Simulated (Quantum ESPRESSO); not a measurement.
# Input and output of a self-consistent single point for a (100) slab of Mg2Sn (cut from a parent of space group no. 225; 6 atoms in the cell) (Quantum ESPRESSO)

Computed with PBE, GBRV 1.5 ultrasoft (PBE) pseudopotentials (plane waves; Quantum ESPRESSO).

Input as run:

```fortran
&CONTROL
    calculation = 'scf'
    outdir = './tmp/'
    pseudo_dir = './'
    tprnfor = .true.
    tstress = .true.
/
&SYSTEM
    ibrav = 0
    nat = 6
    ntyp = 2
    ecutwfc = 40
    ecutrho = 200
    occupations = 'smearing'
    smearing = 'methfessel-paxton'
    degauss = 0.019992
/
&ELECTRONS
    conv_thr = 1.0d-10
    mixing_beta = 0.4
/
ATOMIC_SPECIES
Mg    24.3050  mg_pbe_v1.4.uspp.F.UPF
Sn   118.7100  sn_pbe_v1.4.uspp.F.UPF
CELL_PARAMETERS {angstrom}
   4.7802610000     0.0000000000     0.0000000000
  -4.7802610000     4.7802610000     0.0000000000
   0.0000000000     0.0000000000    15.0702000000
ATOMIC_POSITIONS {angstrom}
Mg    0.0000000000    2.3901305000    5.0000060262
Mg    2.3901305000    0.0000000000    5.0000060262
Mg    2.3901305000    0.0000000000    8.3801011842
Mg    0.0000000000    2.3901305000    8.3801011842
Sn    0.0000000000    0.0000000000   10.0701939738
Sn   -2.3901305000    2.3901305000    6.6899933244
K_POINTS {automatic}
5 5 1  0 0 0
```

Output (repeated stretches shortened):

```
     Message from routine setup:
     using ibrav=0 with symmetry is DISCOURAGED, use correct ibrav instead
     G-vector sticks info
     --------------------
     sticks:   dense  smooth     PW     G-vecs:    dense   smooth      PW
     Sum        1305    1041    293               111161    79475   11929

     bravais-lattice index     =            0
     lattice parameter (alat)  =       9.0334  a.u.
     unit-cell volume          =    2323.9075 (a.u.)^3
     number of atoms/cell      =            6
     number of atomic types    =            2
     number of electrons       =        68.00
     number of Kohn-Sham states=           41
     kinetic-energy cutoff     =      40.0000  Ry
     charge density cutoff     =     200.0000  Ry
     scf convergence threshold =      1.0E-10
     mixing beta               =       0.4000
     number of iterations used =            8  plain     mixing
     Exchange-correlation=  SLA  PW   PBX  PBC
                           (   1   4   3   4   0   0   0)

     crystal axes: (cart. coord. in units of alat)
               a(1) = (   1.000000   0.000000   0.000000 )
               a(2) = (  -1.000000   1.000000   0.000000 )
               a(3) = (   0.000000   0.000000   3.152589 )

     reciprocal axes: (cart. coord. in units 2 pi/alat)
               b(1) = (  1.000000  1.000000 -0.000000 )
               b(2) = (  0.000000  1.000000  0.000000 )
               b(3) = (  0.000000 -0.000000  0.317200 )

     ./mg_pbe_v1.4.uspp.F.UPF
     Pseudo is Ultrasoft, Zval = 10.0
     Using radial grid of  821 points,  7 beta functions with:
     Q(r) pseudized with  8 coefficients,  rinner =    1.200   1.200   1.200
                                                       1.200   1.200

     ./sn_pbe_v1.4.uspp.F.UPF
     Pseudo is Ultrasoft + core correction, Zval = 14.0
     Using radial grid of  891 points,  6 beta functions with:
     Q(r) pseudized with  8 coefficients,  rinner =    1.350   1.350   1.350
                                                       1.350   1.350

     atomic species   valence    mass     pseudopotential
     Mg               10.00    24.30500     Mg( 1.00)
     Sn               14.00   118.71000     Sn( 1.00)

      8 Sym. Ops. (no inversion) found

   Cartesian axes

     site n.     atom                  positions (alat units)
         1        Mg     tau(   1) = (   0.0000000   0.5000000   1.0459693  )
         2        Mg     tau(   2) = (   0.5000000   0.0000000   1.0459693  )
         3        Mg     tau(   3) = (   0.5000000   0.0000000   1.7530635  )
         4        Mg     tau(   4) = (   0.0000000   0.5000000   1.7530635  )
         5        Sn     tau(   5) = (   0.0000000   0.0000000   2.1066201  )
         6        Sn     tau(   6) = (  -0.5000000   0.5000000   1.3995038  )

     number of k points=     6  Methfessel-Paxton smearing, width (Ry)=  0.0200
                       cart. coord. in units 2pi/alat
        k(    1) = (   0.0000000   0.0000000   0.0000000), wk =   0.0800000
        k(    2) = (   0.0000000   0.2000000   0.0000000), wk =   0.3200000
        k(    3) = (   0.0000000   0.4000000   0.0000000), wk =   0.3200000
        k(    4) = (   0.2000000   0.2000000   0.0000000), wk =   0.3200000
        k(    5) = (   0.2000000   0.4000000   0.0000000), wk =   0.6400000
        k(    6) = (   0.4000000   0.4000000   0.0000000), wk =   0.3200000

     Dense  grid:   111161 G-vectors     FFT dimensions: (  45,  60, 135)

     Smooth grid:    79475 G-vectors     FFT dimensions: (  40,  54, 120)

     Initial potential from superposition of free atoms

     starting charge      64.7990, renormalised to      68.0000

     negative rho (up, down):  3.734E-04 0.000E+00

     Self-consistent Calculation

     iteration #  1     ecut=    40.00 Ry     beta= 0.40
     Davidson diagonalization with overlap
     ethr =  1.00E-02,  avg # of iterations =  7.5

     negative rho (up, down):  2.037E-05 0.000E+00

     total energy              =    -817.55354992 Ry
     estimated scf accuracy    <       6.38650648 Ry

     iteration #  2     ecut=    40.00 Ry     beta= 0.40
     Davidson diagonalization with overlap
     ethr =  9.39E-03,  avg # of iterations =  5.2

     negative rho (up, down):  1.021E-06 0.000E+00

     total energy              =    -816.59676178 Ry
     estimated scf accuracy    <      38.70300800 Ry

     iteration #  3     ecut=    40.00 Ry     beta= 0.40
     Davidson diagonalization with overlap
     ethr =  9.39E-03,  avg # of iterations =  4.8

     negative rho (up, down):  9.363E-08 0.000E+00

     total energy              =    -819.50205817 Ry
     estimated scf accuracy    <       0.75652552 Ry

   [... 10 blocks of this kind left out ...]

     iteration # 14     ecut=    40.00 Ry     beta= 0.40
     Davidson diagonalization with overlap
     ethr =  2.49E-12,  avg # of iterations =  4.5

     negative rho (up, down):  2.840E-07 0.000E+00

     total energy              =    -819.65248637 Ry
     estimated scf accuracy    <          1.2E-09 Ry

     iteration # 15     ecut=    40.00 Ry     beta= 0.40
     Davidson diagonalization with overlap
     ethr =  1.80E-12,  avg # of iterations =  2.0

     negative rho (up, down):  2.793E-07 0.000E+00

     End of self-consistent calculation

          k = 0.0000 0.0000 0.0000 (  9917 PWs)   bands (ev):

   -75.8640 -75.8633 -75.2158 -75.2150 -42.6541 -42.6527 -42.6276 -42.6276
   -42.6088 -42.6088 -41.9966 -41.9951 -41.9940 -41.9940 -41.9675 -41.9675
   -20.3992 -20.3992 -20.3840 -20.3624 -20.3176 -20.0556 -20.0344 -20.0177
   -20.0177 -19.9909  -7.7595  -6.2183  -3.0208  -0.6545  -0.6545  -0.5069
     1.0552   1.1198   1.1198   1.3968   2.0200   3.4275   3.5226   3.6325
     3.6325

          k = 0.0000 0.2000 0.0000 (  9908 PWs)   bands (ev):

   -75.8639 -75.8633 -75.2158 -75.2151 -42.6539 -42.6528 -42.6273 -42.6273
   -42.6091 -42.6090 -41.9964 -41.9952 -41.9938 -41.9938 -41.9677 -41.9677
   -20.3998 -20.3991 -20.3835 -20.3609 -20.3180 -20.0545 -20.0347 -20.0182
   -20.0177 -19.9905  -7.5838  -6.1248  -2.9331  -1.9755  -0.5382  -0.4863
     0.2612   1.1878   1.2065   1.8464   2.3267   3.4455   3.6395   3.7715
     4.4232

   [... 4 blocks of this kind left out ...]

     the Fermi energy is     0.8091 ev

!    total energy              =    -819.65248637 Ry
     estimated scf accuracy    <          8.4E-11 Ry
     smearing contrib. (-TS)   =       0.00026783 Ry
     internal energy E=F+TS    =    -819.65275420 Ry

     The total energy is F=E-TS. E is the sum of the following terms:
     one-electron contribution =   -1643.63497678 Ry
     hartree contribution      =     816.14663538 Ry
     xc contribution           =    -153.28902100 Ry
     ewald contribution        =     161.12460821 Ry

     convergence has been achieved in  15 iterations

     negative rho (up, down):  2.793E-07 0.000E+00

     Forces acting on atoms (cartesian axes, Ry/au):

     atom    1 type  1   force =     0.00000000    0.00000000   -0.00122283
     atom    2 type  1   force =     0.00000000    0.00000000   -0.00122283
     atom    3 type  1   force =     0.00000000    0.00000000    0.00645581
     atom    4 type  1   force =     0.00000000    0.00000000    0.00645581
     atom    5 type  2   force =     0.00000000    0.00000000    0.01362829
     atom    6 type  2   force =     0.00000000    0.00000000   -0.02409425

     Total force =     0.029199     Total SCF correction =     0.000040

     negative rho (up, down):  2.793E-07 0.000E+00
          total   stress  (Ry/bohr**3)                   (kbar)     P=       -0.66
  -0.00003519   0.00000000   0.00000000           -5.18        0.00        0.00
   0.00000000  -0.00003519   0.00000000            0.00       -5.18        0.00
   0.00000000   0.00000000   0.00005691            0.00        0.00        8.37

   JOB DONE.
```

The run converged in 15 iterations.

The starting cell comes from a database of computed structures (which also holds hypothetical and non-ambient phases and stackings), without a prior relaxation at this level. The slab is cut from that crystal, and its faces are unrelaxed. The two faces of this cut differ, and no dipole correction was used.

Cost on one core of a shared machine: roughly 80 s.
